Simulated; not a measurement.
Consider a 16-atom cell of (Zn,Cd)S started in the wurtzite structure, site fractions Zn 0.250, Cd 0.750, short-range order -0.11 in the first shell of the mixed sites (0 is random, a negative value favours unlike neighbours), space group Pmc2_1 at the end, an ordered arrangement that its symmetry holds. Its start:

```yaml
crystal:
  lattice:
    - [8.24212, 0.00000, 0.00000]
    - [0.00000, 7.13445, 0.00000]
    - [0.00000, 0.00000, 6.71973]
  atoms:
    - { symbol: Zn, position: [0.00000, 0.33982, 0.99936] }
    - { symbol: Cd, position: [0.50000, 0.33102, 0.99829] }
    - { symbol: Cd, position: [0.24009, 0.83167, 0.00123] }
    - { symbol: Cd, position: [0.75991, 0.83167, 0.00123] }
    - { symbol: Cd, position: [0.24009, 0.16833, 0.50123] }
    - { symbol: Cd, position: [0.75991, 0.16833, 0.50123] }
    - { symbol: Cd, position: [0.50000, 0.66898, 0.49829] }
    - { symbol: Zn, position: [0.00000, 0.66018, 0.49936] }
    - { symbol: S, position: [0.00000, 0.35299, 0.35723] }
    - { symbol: S, position: [0.50000, 0.32749, 0.37882] }
    - { symbol: S, position: [0.23363, 0.82509, 0.38392] }
    - { symbol: S, position: [0.76637, 0.82509, 0.38392] }
    - { symbol: S, position: [0.23363, 0.17491, 0.88392] }
    - { symbol: S, position: [0.76637, 0.17491, 0.88392] }
    - { symbol: S, position: [0.50000, 0.67251, 0.87882] }
    - { symbol: S, position: [0.00000, 0.64701, 0.85723] }
```

The mixing enthalpy is taken against the end members in the wurtzite type (which need not be the stable form of ZnS), relaxed in the same cell and mesh.

These are PBE (plane waves to 420 eV, PAW) values and carry that method's errors. Spin–orbit coupling is left out; PBE gaps are too small against experiment. Its k-point mesh 3×4×4, Fermi–Dirac width 0.01 eV.

```json
[
 {"end member": "ZnS", "weight": "0.250", "volume per atom (Å³)": "20.18", "PBE gap (eV)": "2.08"},
 {"end member": "CdS", "weight": "0.750", "volume per atom (Å³)": "25.99", "PBE gap (eV)": "1.12"}
]
```

Task: Predict the alloy's volume, bond lengths, mixing enthalpy and gap.

Result: The volume per atom comes out as 24.40 Å³, the Cd–S bonds comes out as 2.563 Å on average, from 2.551 to 2.573 (24) and the S–Zn bonds is 2.373 Å on average, from 2.369 to 2.384 (8). The mixing enthalpy per site of the mixed sublattice is 12 meV and the departure of the mean lattice parameter from Vegard's line is under 0.15 %, inside the noise of the relaxations. The PBE gap over the mesh and listed points off it is 1.28 eV and the gap bowing from this cell (PBE) is 0.4 eV.
